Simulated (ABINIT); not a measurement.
## A self-consistent single point of SiMo3 (Pm-3n, 8 atoms in the cell) with ABINIT

Method: PBE, norm-conserving pseudopotentials (PseudoDojo nc-sr-05 PBE standard) (plane waves; ABINIT).

Input:

```
# SiMo3, PseudoDojo nc-sr-05 PBE standard
pp_dirpath "./"
pseudos "Si.upf, Mo.upf"
acell 3*1.0
rprim
         9.2401938316    0.0000000000    0.0000000000
         0.0000000000    9.2401938316    0.0000000000
         0.0000000000    0.0000000000    9.2401938316
natom 8
ntypat 2
znucl 14 42
typat 1 1 2 2 2 2 2 2
xred
         0.5000000000    0.5000000000    0.5000000000
         0.0000000000    0.0000000000    0.0000000000
         0.0000000000    0.5000000000    0.2500000000
         0.0000000000    0.5000000000    0.7500000000
         0.2500000000    0.0000000000    0.5000000000
         0.7500000000    0.0000000000    0.5000000000
         0.5000000000    0.2500000000    0.0000000000
         0.5000000000    0.7500000000    0.0000000000
ecut 40
occopt 3
tsmear 0.136 eV
nband 58
kptopt 1
ngkpt 5 5 5
nshiftk 1
shiftk 0 0 0
nstep 60
tolvrs 1.0e-10
prtwf 0
prtden 0
enunit 2
```

Output, abridged:

```
 Symmetries : space group Pm -3 n (#223); Bravais cP (primitive cubic)

 -outvars: echo values of preprocessed input variables --------
            acell      1.0000000000E+00  1.0000000000E+00  1.0000000000E+00 Bohr
             ecut      4.00000000E+01 Hartree
           enunit           2
              ixc     -101130
         kptrlatt        5    0    0      0    5    0      0    0    5
          kptrlen      4.62009692E+01
            natom           8
            nband          58
            ngfft          54      54      54
             nkpt          10
            nstep          60
             nsym          48
           ntypat           2
           occopt           3
            rprim      9.2401938316E+00  0.0000000000E+00  0.0000000000E+00
                       0.0000000000E+00  9.2401938316E+00  0.0000000000E+00
                       0.0000000000E+00  0.0000000000E+00  9.2401938316E+00
          spgroup         223
           tolvrs      1.00000000E-10
           tsmear      4.99790825E-03 Hartree
            typat      1  1  2  2  2  2  2  2
             xred      5.0000000000E-01  5.0000000000E-01  5.0000000000E-01
                       0.0000000000E+00  0.0000000000E+00  0.0000000000E+00
                       0.0000000000E+00  5.0000000000E-01  2.5000000000E-01
                       0.0000000000E+00  5.0000000000E-01  7.5000000000E-01
                       2.5000000000E-01  0.0000000000E+00  5.0000000000E-01
                       7.5000000000E-01  0.0000000000E+00  5.0000000000E-01
                       5.0000000000E-01  2.5000000000E-01  0.0000000000E+00
                       5.0000000000E-01  7.5000000000E-01  0.0000000000E+00
            znucl       14.00000   42.00000

== DATASET  1 ==================================================================

 Real(R)+Recip(G) space primitive vectors, cartesian coordinates (Bohr,Bohr^-1):
 R(1)=  9.2401938  0.0000000  0.0000000  G(1)=  0.1082228  0.0000000  0.0000000
 R(2)=  0.0000000  9.2401938  0.0000000  G(2)=  0.0000000  0.1082228  0.0000000
 R(3)=  0.0000000  0.0000000  9.2401938  G(3)=  0.0000000  0.0000000  0.1082228
 Unit cell volume ucvol=  7.8893867E+02 bohr^3
 Angles (23,13,12)=  9.00000000E+01  9.00000000E+01  9.00000000E+01 degrees

 getcut: wavevector=  0.0000  0.0000  0.0000  ngfft=  54  54  54
         ecut(hartree)=     40.000   => boxcut(ratio)=   2.05266

12 -101130 2 -1 1510                          pspcod,pspxc,lmax,lloc,mmax
     nproj     2     2     2

12 -101130 2 -1 1640                          pspcod,pspxc,lmax,lloc,mmax
     nproj     2     2     2

   1.05273811E+04                                ecore*ucvol(ha*bohr**3)

_setup2: Arith. and geom. avg. npw (full set) are    9530.232    9530.205

--- !BeginCycle
solver: {iscf: 7, nstep: 60, nline: 4, wfoptalg: 0, }
tolerances: {tolvrs: 1.00E-10, }
...

     iter   Etot(hartree)      deltaE(h)  residm     vres2
 ETOT  1  -429.63498939712    -4.296E+02 1.087E-01 1.141E+03
 ETOT  2  -430.07853662028    -4.435E-01 4.073E-02 8.628E+02
 ETOT  3  -430.23184355408    -1.533E-01 7.510E-03 7.529E+00
 ETOT  4  -430.23384751062    -2.004E-03 4.760E-03 4.989E-01
 ETOT  5  -430.23401527999    -1.678E-04 3.746E-03 1.285E-03
 ETOT  6  -430.23402876446    -1.348E-05 2.747E-03 1.079E-03
   [... 4 lines left out ...]
 ETOT 11  -430.23403183322    -5.197E-09 1.245E-03 4.902E-08
 ETOT 12  -430.23403183465    -1.433E-09 4.337E-03 9.136E-10
 ETOT 13  -430.23403183529    -6.395E-10 2.096E-03 1.922E-09
 ETOT 14  -430.23403183557    -2.792E-10 4.761E-03 6.138E-10
 ETOT 15  -430.23403183575    -1.804E-10 1.238E-03 7.987E-13

 At SCF step   15       vres2   =  7.99E-13 < tolvrs=  1.00E-10 =>converged.

 Cartesian components of stress tensor (hartree/bohr^3)
  sigma(1 1)= -8.33835755E-05  sigma(3 2)=  0.00000000E+00
  sigma(2 2)= -8.33835755E-05  sigma(3 1)=  0.00000000E+00
  sigma(3 3)= -8.33835755E-05  sigma(2 1)=  0.00000000E+00

 ----iterations are completed or convergence reached----

 reduced coordinates (array xred) for    8 atoms
       0.500000000000      0.500000000000      0.500000000000
       0.000000000000      0.000000000000      0.000000000000
       0.000000000000      0.500000000000      0.250000000000
       0.000000000000      0.500000000000      0.750000000000
       0.250000000000      0.000000000000      0.500000000000
       0.750000000000      0.000000000000      0.500000000000
       0.500000000000      0.250000000000      0.000000000000
       0.500000000000      0.750000000000      0.000000000000
 cartesian forces (eV/Angstrom) at end:
    1     -0.00000000000000    -0.00000000000000    -0.00000000000000
    2     -0.00000000000000    -0.00000000000000    -0.00000000000000
    3     -0.00000000000000    -0.00000000000000    -0.00000000000000
    4     -0.00000000000000    -0.00000000000000     0.00000000000000
    5     -0.00000000000000    -0.00000000000000    -0.00000000000000
    6      0.00000000000000    -0.00000000000000    -0.00000000000000
    7     -0.00000000000000    -0.00000000000000    -0.00000000000000
    8     -0.00000000000000     0.00000000000000    -0.00000000000000
 frms,max,avg= 4.8882236E-30 1.5365153E-29   0.000E+00  0.000E+00  0.000E+00 e/A
 length scales=  1.000000000000  1.000000000000  1.000000000000 bohr
              =  0.529177208590  0.529177208590  0.529177208590 angstroms
 Fermi (or HOMO) energy (hartree) =   0.58853   Average Vxc (hartree)=  -0.48552
 Eigenvalues (hartree) for nkpt=  10  k points:
 kpt#   1, nband= 58, wtk=  0.00800, kpt=  0.0000  0.0000  0.0000 (reduced coord)
  -1.66442   -1.66019   -1.66019   -1.64808   -1.64808   -1.64808   -0.75436   -0.75436
  -0.74692   -0.71760   -0.71760   -0.71760   -0.69938   -0.69938   -0.69938   -0.69836
  -0.69836   -0.69836   -0.69367   -0.69367   -0.69367   -0.66640   -0.66640   -0.66640
   0.20105    0.26005    0.39083    0.39083    0.39083    0.40706    0.40706    0.40706
   0.41736    0.41736    0.43420    0.47750    0.47750    0.47750    0.47888    0.50865
   0.50865    0.50865    0.53058    0.53058    0.63391    0.63391    0.63391    0.66379
   0.67503    0.67517    0.68489    0.68489    0.68545    0.68774    0.68774    0.68876
   0.68876    0.69459
      occupation numbers for kpt#   1
   2.00000    2.00000    2.00000    2.00000    2.00000    2.00000    2.00000    2.00000
   2.00000    2.00000    2.00000    2.00000    2.00000    2.00000    2.00000    2.00000
   2.00000    2.00000    2.00000    2.00000    2.00000    2.00000    2.00000    2.00000
   2.00000    2.00000    2.00000    2.00000    2.00000    2.00000    2.00000    2.00000
   2.00000    2.00000    2.00000    2.00000    2.00000    2.00000    2.00000    2.00000
   2.00000    2.00000    1.99998    1.99998    0.00023    0.00023    0.00023    0.00000
   0.00000    0.00000    0.00000    0.00000    0.00000    0.00000    0.00000    0.00000
   0.00000    0.00000
 prteigrs : prtvol=0 or 1, do not print more k-points.

 Fermi (or HOMO) energy (eV) =  16.01463   Average Vxc (eV)= -13.21173
 Eigenvalues (   eV  ) for nkpt=  10  k points:
 kpt#   1, nband= 58, wtk=  0.00800, kpt=  0.0000  0.0000  0.0000 (reduced coord)
 -45.29112  -45.17618  -45.17618  -44.84650  -44.84650  -44.84650  -20.52730  -20.52730
 -20.32481  -19.52692  -19.52692  -19.52692  -19.03109  -19.03109  -19.03109  -19.00334
 -19.00334  -19.00334  -18.87564  -18.87564  -18.87564  -18.13378  -18.13378  -18.13378
   5.47086    7.07622   10.63493   10.63493   10.63493   11.07672   11.07672   11.07672
  11.35692   11.35692   11.81505   12.99347   12.99347   12.99347   13.03095   13.84104
  13.84104   13.84104   14.43784   14.43784   17.24967   17.24967   17.24967   18.06272
  18.36859   18.37239   18.63693   18.63693   18.65207   18.71431   18.71431   18.74203
  18.74215   18.90081
 prteigrs : prtvol=0 or 1, do not print more k-points.

--- !EnergyTerms
comment             : Components of total free energy in Hartree
kinetic             :  1.37556259445840E+02
hartree             :  6.70634221194977E+01
xc                  : -6.53058680778897E+01
Ewald energy        : -3.53773020857169E+02
psp_core            :  1.33437255793085E+01
local_psp           : -2.81661463454942E+02
non_local_psp       :  5.25507107575140E+01
internal            : -4.30226234487840E+02
'-kT*entropy'       : -7.79734791237094E-03
total_energy        : -4.30234031835753E+02
total_energy_eV     : -1.17072633899181E+04
band_energy         : -2.53188282990274E+01
...

-Cartesian components of stress tensor (GPa)         [Pressure=  2.4532E+00 GPa]
- sigma(1 1)= -2.45322907E+00  sigma(3 2)=  0.00000000E+00
- sigma(2 2)= -2.45322907E+00  sigma(3 1)=  0.00000000E+00
- sigma(3 3)= -2.45322907E+00  sigma(2 1)=  0.00000000E+00

 Calculation completed.
```

The run converged in 15 iterations.

The starting cell comes from a database of computed structures (which also holds hypothetical and non-ambient phases and stackings), without a prior relaxation at this level. Spin polarisation is off.

Cost on one core of a shared machine: roughly 4 min.
